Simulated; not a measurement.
Consider SiO2 in the CdI2 type structure (space group P-3m1, No. 164; a = 2.670 Å, c = 4.509 Å; a hypothetical phase, not in the database extracts checked; layered, stacked along the Cartesian z axis).

Now apply this change: the layers are restacked (one layer a cell, next layer shifted by a/√3 the other way, start R-3m; a/√3 is a third of the long diagonal of a hexagonal layer's cell, and shifts in brackets are in units of the in-plane vectors) and relaxed.

Levels (PAW, earlier PAW set): PBEsol-D3(BJ) (420 eV, without spin-orbit coupling); r2SCAN (500 eV, spin-orbit coupling left out); HSE06 (420 eV, spin-orbit coupling left out); PBEsol+SOC (420 eV, with spin-orbit coupling); HSE06+SOC (420 eV, with spin-orbit coupling).

One geometry, relaxed with PBEsol-D3(BJ), under each level:

```csv
level,band gap,electron mass
PBEsol-D3(BJ),6.30 eV,–
r2SCAN,7.25 eV,"0.73 mₑ along c, 0.38 mₑ across (at Γ)"
HSE06,…,–
PBEsol+SOC,6.30 eV,"0.76 mₑ along c, 0.38 mₑ across (at Γ)"
HSE06+SOC,…,–
```

Problem. Give the withheld HSE06 and HSE06+SOC results.

Solution. 
- HSE06, band gap: 8.38 eV
- HSE06+SOC, band gap: 8.38 eV

Single points use the geometry relaxed with PBEsol-D3(BJ). HSE06 gaps are upper bounds (no full band path). The spin-orbit shifts are approximate. Effective masses come from finite differences of ±0.01 Å⁻¹. Stability against distortions was not tested.
